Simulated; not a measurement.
Starting structure for the (0001) surface of wurtzite CdSe, Cd-terminated, 2x2 with 2 F on 4 top atoms (bottom of the slab: 2 H on 4 bottom sites).

```xyz
36
Lattice="8.7657 0.0000 0.0000 -4.3828 7.5913 0.0000 0.0000 0.0000 31.5000" Properties=species:S:1:pos:R:3 pbc="T T T"
Se     2.1914     1.2652     9.7196
Se     6.5743     1.2652     9.7196
Se     0.0000     5.0609     9.7196
Se     4.3828     5.0609     9.7196
Cd     0.0000     2.5304    10.6085
Cd     4.3828     2.5304    10.6085
Cd    -2.1914     6.3261    10.6085
Cd     2.1914     6.3261    10.6085
Se     0.0000     2.5304    13.2969
Se     4.3828     2.5304    13.2969
Se    -2.1914     6.3261    13.2969
Se     2.1914     6.3261    13.2969
Cd     2.1914     1.2652    14.1858
Cd     6.5743     1.2652    14.1858
Cd     0.0000     5.0609    14.1858
Cd     4.3828     5.0609    14.1858
Se     2.1914     1.2652    16.8742
Se     6.5743     1.2652    16.8742
Se     0.0000     5.0609    16.8742
Se     4.3828     5.0609    16.8742
Cd     0.0000     2.5304    17.7631
Cd     4.3828     2.5304    17.7631
Cd    -2.1914     6.3261    17.7631
Cd     2.1914     6.3261    17.7631
Se     0.0000     2.5304    20.4515
Se     4.3828     2.5304    20.4515
Se    -2.1914     6.3261    20.4515
Se     2.1914     6.3261    20.4515
Cd     2.1914     1.2652    21.3404
Cd     6.5743     1.2652    21.3404
Cd     0.0000     5.0609    21.3404
Cd     4.3828     5.0609    21.3404
H      2.1914     1.2652     8.1496
H      4.3828     5.0609     8.1496
F      2.1914     1.2652    23.3504
F      6.5743     1.2652    23.3504
```

Level of theory: PBE (plane waves to 420 eV, PAW).

Slab: 36 atoms, 15.2 Å thick at the start with caps and adatoms; k 3x3x1, smearing 0.025 eV, dipole-corrected; 8 atoms held, the rest relaxed; no symmetry held; no spin, no spin-orbit, no U. Held atoms (counted from 1): 9, 10, 11, 12, 13, 14, 15, 16.

Task: Which atoms move most when this structure relaxes, how far, and what energy is gained?

Result: the energy falls by 1.23 eV. It is one candidate, not shown to be the stable structure of the face. Moves over a fifth of the largest (Å, atoms counted from 1):

```tsv
atom	Δx	Δy	Δz
F35	0.01	-0.57	0.13
Cd31	0.00	0.03	-0.55
Cd32	0.00	0.03	-0.55
F36	0.00	-0.50	0.15
H33	0.05	-0.03	0.39
H34	0.05	-0.03	0.39
Cd29	-0.01	0.17	0.28
Cd30	-0.01	0.17	0.28
Se1	-0.03	0.02	0.30
Se4	-0.03	0.02	0.30
Cd5	-0.26	0.15	0.00
Cd8	-0.26	0.15	0.00
Se2	0.03	-0.02	-0.27
Se3	0.03	-0.02	-0.26
Cd6	0.22	-0.13	0.01
Cd7	0.22	-0.13	0.01
Se27	0.00	0.13	-0.03
Se28	0.00	0.13	-0.02
```

Path of the relaxation:

| step | E − E_final (eV) |
|---|---|
| 1 | 1.226 |
| 3 | 0.096 |
| 5 | 0.020 |
| 7 | 0.014 |
| 9 | 0.006 |
| 11 | 0.000 |
| 13 | 0.000 |
| 15 | 0.000 |
